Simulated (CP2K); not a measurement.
Input and output of a self-consistent single point for SrO (I4mm, 2 atoms in the cell) (CP2K).

Level of theory: PBEsol, GPW, DZVP-MOLOPT-SR-GTH basis, GTH-PBE potentials (GTH_POTENTIALS) (CP2K).

The change in words: 1 x 1 x 1 supercell, one Sr atom moved by 0.02 angstrom along a cubic axis of the rock-salt structure (a + b − c of the primitive cell below). Reference geometry:
```
CELL_PARAMETERS angstrom
      3.63043     0.00000     0.00000
      1.81521     3.14404     0.00000
      1.81521     1.04801     2.96423
ATOMIC_POSITIONS crystal
  Sr 0.00000 0.00000 0.00000
  O  0.50000 0.50000 0.50000
```

Reference input (self-consistent single point, DFT PBEsol, GPW, DZVP-MOLOPT-SR-GTH basis, GTH-PBE potentials (GTH_POTENTIALS)): CUTOFF = 500 Ry; REL_CUTOFF = 50 Ry; SMEAR/METHOD = FERMI_DIRAC; ELECTRONIC_TEMPERATURE = 580.23 K; KPOINTS/SCHEME = MONKHORST-PACK 4 4 4; GAMMA_CENTERED = T; XC_FUNCTIONAL = PBE:PBESOL; Sr/BASIS_SET = DZVP-MOLOPT-SR-GTH; Sr/POTENTIAL = GTH-PBE-q10; O/BASIS_SET = DZVP-MOLOPT-SR-GTH; O/POTENTIAL = GTH-PBE-q6; METHOD = GPW. This run's input differs from it in these lines:

```diff
@@ -73,3 +73,3 @@
     &COORD
-      Sr       0.00000000     0.00000000     0.00000000
+      Sr       0.01414052     0.00816403    -0.01154568
       O        3.63042800     2.09602850     1.48211600
```

The program printed (abridged):

```
 SCF WAVEFUNCTION OPTIMIZATION

  Step     Update method      Time    Convergence         Total energy    Change
     1 NoMix/Diag. 0.30E+00      -     2.29807393       -47.0106828477 -4.70E+01
     2 Broy./Diag. 0.30E+00      -     0.23186585       -45.2584096370  1.75E+00
     3 Broy./Diag. 0.30E+00      -     0.12128971       -46.5374425153 -1.28E+00
     4 Broy./Diag. 0.30E+00      -     0.03436999       -46.7945750084 -2.57E-01
     5 Broy./Diag. 0.30E+00      -     0.03670575       -46.5935354714  2.01E-01
     6 Broy./Diag. 0.30E+00      -     0.00696811       -46.7816923058 -1.88E-01
   [... 5 lines left out ...]
    12 Broy./Diag. 0.30E+00      -     0.00000505       -46.7705362218  3.30E-05
    13 Broy./Diag. 0.30E+00      -     0.00000325       -46.7705329965  3.23E-06
    14 Broy./Diag. 0.30E+00      -     0.00000413       -46.7705317626  1.23E-06
    15 Broy./Diag. 0.30E+00      -     0.00000039       -46.7705317369  2.58E-08
  *** SCF run converged in    15 steps ***

  Overlap energy of the core charge distribution:               0.00000000000000
  Self energy of the core charge distribution:               -100.29595536522349
  Core Hamiltonian energy:                                     24.71647799805848
  Hartree energy:                                              36.67262947712689
  Exchange-correlation energy:                                 -7.86368384681372
  Electronic entropic energy:                                  -0.00000000000000
  Fermi energy:                                                 0.28119084369572

  Total energy:                                               -46.77053173685184
  Total energy (extrapolated to T->0):                        -46.77053173685184

   [... lines left out ...]

 STRESS| Analytical stress tensor [bar]
 STRESS|                        x                   y                   z
 STRESS|      x        9.48605573188E+03   1.39054393691E+02  -1.85429549081E+02
 STRESS|      y        1.39054393691E+02   9.32524642041E+03  -1.06353264783E+02
 STRESS|      z       -1.85429549081E+02  -1.06353264783E+02   9.40011211514E+03
 STRESS| 1/3 Trace                                             9.40380475581E+03
```

The run converged in 15 iterations. Against the reference run the free energy is nearly the same (within 1 meV/atom), the pressure moves little (0.93 to 0.94 GPa), the largest force goes from 0.000 to 0.044 eV/Å and the gap on the mesh moves little (3.315 to 3.316 eV).

The starting cell has typed, rounded lattice constants, without a prior relaxation at this level. Its lattice was rescaled by up to half a per cent. For this run, on top of that: 1 x 1 x 1 supercell, one Sr atom moved by 0.02 angstrom along that cubic axis. Values carry the incompleteness of an atom-centred basis. The potentials were made for another functional than the one used.
